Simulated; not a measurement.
Functionals compared on SiH3 on the 1x1 (111) surface of fcc Au (the real clean face reconstructs), one in a 2x2 cell, started at the site 'hollow Au-Au-Au over Au at depth 4.8 Å', in the program (plane waves, PAW). The structure was relaxed with PBE; the other rows are single points on it, each with its references at the same level. Cutoff 420 eV (500 eV for r2SCAN).

Slab: 20 atoms, 7.2 Å thick at the start under the adsorbate (thin: gaps and levels are the slab's own); k 6x6x1, smearing 0.1 eV, dipole-corrected; 8 atoms held, the rest relaxed; start symmetry kept, larger cells not searched; spin-polarised, no spin-orbit, no U, no dispersion correction. The starting moment vanished. At the end it is bonded to 3 Au. In PBE this state lies 0.09 eV over the lowest of the starts that converged ('top Au'). These notes are the PBE run's. r2SCAN: The program's check for a lower electronic state was not made. Adsorption energies are against SiH4(g) − ½ H2(g). A negative adsorption energy means that the adsorbate is more stable on the surface than in its reference.

```tsv
functional	adsorption energy (eV)	work function of the top face (eV)	change of the work function (eV)	magnetic moment of the cell (μB)	rough cost of the single point
PBE	-0.06	4.80	-0.32	0.00	–
RPBE	0.25	4.73	-0.22	0.00	around 5 core-minutes (rough)
r2SCAN	[?]	[?]	[?]	0.00	very roughly 12 core-minutes
```

Q: Some entries are withheld; supply them.

A: 
- r2SCAN, adsorption energy (eV): -0.17
- r2SCAN, work function of the top face (eV): 4.84
- r2SCAN, change of the work function (eV): -0.30

The program is a quantum-chemistry and plane-wave code.
